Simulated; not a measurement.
Take MoSi₂ (space group I4/mmm, No. 139; a = 3.217 Å, c = 7.875 Å; relaxed with 0.1 eV smearing) as the base. Axes: x, y, z lie along a, b, c of the conventional cell.

Level of theory: Kohn–Sham DFT with the PBE functional, run with PAW and 420 eV plane waves, no spin-orbit coupling.

Perturbation: the cell is stretched by 1.50 % along x with no lateral relaxation; the atoms relax in the strained cell.

Problem. Predict the stress tensor and what it implies for the stiffness.

Solution. Stress of the strained cell less that of the base (GPa, compression positive):
```
   -5.6     0.0     0.0
    0.0    -1.6     0.0
    0.0     0.0    -1.3
```

Then −Δσ_ii/ε with ε = 0.0150 gives secant stiffness values (nonlinear terms included at this strain): C11 ≈ 374 GPa, C12 ≈ 106 GPa and C13 ≈ 84 GPa.

Whether these cells are dynamically stable was not tested. All final runs are without spin polarisation.
